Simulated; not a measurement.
A computed series for BN: response to strain

The parent structure is BN (space group P6_3/mmc, No. 194; layered, stacked along the Cartesian z axis).

```
CELL_PARAMETERS angstrom
      2.50644     0.00000     0.00000
     -1.25322     2.17064     0.00000
      0.00000     0.00000     6.61468
ATOMIC_POSITIONS crystal
  B  0.66667 0.33333 0.75000
  B  0.33333 0.66667 0.25000
  N  0.33333 0.66667 0.75000
  N  0.66667 0.33333 0.25000
```

Cartesian axes are those of the cell as printed.

Strains are applied to the cell and any free atomic positions relax.

Level of theory: PBE-D3(BJ) (plane waves to 420 eV, PAW, without spin-orbit coupling).

Notes on the quantities. energy relative to the base: free energy F.

```tsv
change	band gap	shortest interatomic distance	smallest direct gap	energy relative to the base
base	4.24 eV	1.447 Å	4.64 eV	0 meV/atom
uniaxial strain ε_xx = −3.00 %	4.18 eV	1.420 Å	4.74 eV	+23 meV/atom
uniaxial strain ε_xx = −2.40 %	4.19 eV	1.425 Å	4.73 eV	+15 meV/atom
uniaxial strain ε_xx = −1.80 %	4.21 eV	1.431 Å	4.71 eV	+8.3 meV/atom
uniaxial strain ε_xx = −1.20 %	4.22 eV	1.436 Å	4.68 eV	+3.6 meV/atom
uniaxial strain ε_xx = −0.60 %	4.23 eV	1.442 Å	4.66 eV	+0.9 meV/atom
```

No phonon test of stability was made.

The program is a quantum-chemistry and plane-wave code.
